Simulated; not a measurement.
**ZnS: uniaxial strain ε_zz = −0.50 %**

Consider ZnS in the zinc blende structure (space group F-43m, No. 216; a = 5.297 Å). Axes: x, y, z lie along the cube axes.

The change: the cell is compressed by 0.50 % along z with no lateral relaxation; the atoms relax in the strained cell.

All numbers come from DFT with LDA, PAW potentials and a 420 eV plane-wave cutoff, no spin-orbit coupling. Settings: 11×11×11 k-points, 0.05 eV Fermi–Dirac smearing.

| quantity | base | changed | shift |
|---|---|---|---|
| volume per atom | 18.58 Å³ | 18.48 Å³ | -0.093 Å³ |
| space group | F-43m (No. 216) | I-4m2 (No. 119) | – |
| shortest interatomic distance | 2.294 Å | 2.290 Å | -0.004 Å |
| energy relative to the base (free energy F) | 0 meV/atom | +0.2 meV/atom | +0.2 meV/atom |
| pressure (mean of the normal stresses, compression positive) | -0.01 GPa | 0.43 GPa | +0.44 GPa |
| band gap | 2.13 eV | 2.14 eV | +0.01 eV |
| gap character | direct at Γ | direct at Γ | – |
| electron mass | 0.17 mₑ (at Γ) | 0.17 mₑ (at Γ) | – |
| valence-band top at Γ (three highest levels, from the VBM) | 0.00, 0.00, 0.00 eV | 0.00, -0.02, -0.02 eV | – |
| valley order (the lowest conduction-band minima on the path, energy above the VBM, named in the base's zone) | Γ 2.13 eV; X along ⟨100⟩ 3.05 eV; L along ⟨111⟩ 3.20 eV | Γ 2.14 eV; X along [001] 3.01 eV; X along [100] 3.04 eV; L along [1-11] 3.20 eV | – |
| stress (xx, yy, zz, yz, xz, xy; compression positive) | – | (0.36, 0.36, 0.58, 0.00, 0.00, 0.00) GPa | – |

Final structure:

```
CELL_PARAMETERS angstrom
      0.00000     2.64841     2.63517
      2.64841     0.00000     2.63517
      2.64841     2.64841     0.00000
ATOMIC_POSITIONS crystal
  Zn 0.00000 0.00000 0.00000
  S  0.75000 0.75000 0.75000
```

Effective masses come from finite differences of ±0.01 Å⁻¹. Whether these cells are dynamically stable was not tested. Labels are those of the standard path for the cell's own space group.
